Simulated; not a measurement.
Base system: AlP in the zinc blende structure (space group F-43m, No. 216; a = 5.508 Å).

(Cell as relaxed with PBE.)

Levels (PAW): PBE (420 eV, no spin-orbit coupling); r2SCAN (500 eV, without spin-orbit coupling).

Each level relaxes its own structure.

```tsv
base	PBE	r2SCAN
volume per atom	20.88 Å³	20.56 Å³
lattice parameter a	5.508 Å	5.479 Å
band gap	1.63 eV	1.93 eV
```

Modification: B replaces 33.3 % of the Al, ordered in a cell of 6 atoms (starting symmetry P3m1) and fully relaxed.

```json
[
 {"quantity": "mixing energy", "PBE": "+0.249 eV/atom", "r2SCAN": "+0.260 eV/atom"},
 {"quantity": "volume per atom", "PBE": "17.84 Å³", "r2SCAN": "17.63 Å³"}
]
```

PBE's mixing energy lies 0.0107 eV/atom below r2SCAN's; PBE's volume per atom lies 0.204 Å³ above r2SCAN's (1.2 %). Neither level is exact; r2SCAN is the comparison here, not a measurement.

Each cell is one ordered arrangement of few atoms, which overstates ordering effects compared with a random alloy. Whether these cells are dynamically stable was not tested.
